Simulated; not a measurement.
# Response to strain in BP

The parent structure is BP in the zinc blende structure (space group F-43m, No. 216; a = 4.520 Å). Axes: x, y, z lie along the cube axes.

Strains are applied to the cell and any free atomic positions relax.

Computed with PBEsol/PAW, no spin-orbit coupling.

```csv
variant,band gap,gap character,smallest direct gap
base,1.11 eV,–,3.38 eV
tensor shear ε_xy = +1.14 %,0.94 eV,"indirect, Γ → Γ–X (89 % along)",3.09 eV
tensor shear ε_xy = +0.57 %,1.06 eV,"indirect, Γ → Γ–X (89 % along)",(withheld)
tensor shear ε_xy = +2.00 %,0.71 eV,"indirect, Γ → X",(withheld)
tensor shear ε_xy = +0.86 %,1.00 eV,"indirect, Γ → Γ–X (89 % along)",3.16 eV
tensor shear ε_xy = +1.71 %,0.80 eV,"indirect, Γ → X",2.94 eV
tensor shear ε_xy = +1.43 %,0.88 eV,"indirect, Γ → X",(withheld)
tensor shear ε_xy = +0.29 %,1.10 eV,"indirect, Γ → Γ–X (89 % along)",3.31 eV
```

Question: Some entries are withheld; estimate them.

Answer: 
- tensor shear ε_xy = +0.57 %, smallest direct gap: 3.23 eV
- tensor shear ε_xy = +2.00 %, smallest direct gap: 2.86 eV
- tensor shear ε_xy = +1.43 %, smallest direct gap: 3.01 eV

No phonon test of stability was made. Labels are those of the standard path for the cell's own space group.
